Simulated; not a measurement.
Consider La$_{3}$Tl in the Cu3Au type structure (space group Pm-3m, No. 221; a = 4.973 Å; relaxed with 0.1 eV smearing). Axes: x, y, z lie along the cube axes.

Level of theory: PBEsol, PAW, 420 eV (scalar-relativistic without spin-orbit coupling).

A first run, uniaxial strain ε_zz = −1.81 %, gives secant values C11 ≈ 67 GPa and C12 ≈ 36 GPa from its stress. A second run applies biaxial strain −1.09 %, plane normal [001], relaxed out of plane.

**Question.** What does linear elasticity predict for −ε⊥/ε∥ in the second run, and what does the run give?

**Answer.** Linear elasticity: 2 C12/C11 = 1.07. The run gives 1.04; any difference comes from nonlinear terms at these strains and numerical noise.

No phonon test of stability was made.
